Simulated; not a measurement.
## 1T (CdI2-type) MgBr2

Method: PBE0-D4 (plane waves, PAW).

Cell: relaxed at this level.

| Item | Value |
|---|---|
| interlayer binding energy | 11.6 meV/Å² |
| layer repeat distance | 6.274 Å |
| gap between the layers | 3.283 Å |

The computed numbers hold no vibrational or temperature effects.

The program is an electronic-structure code.
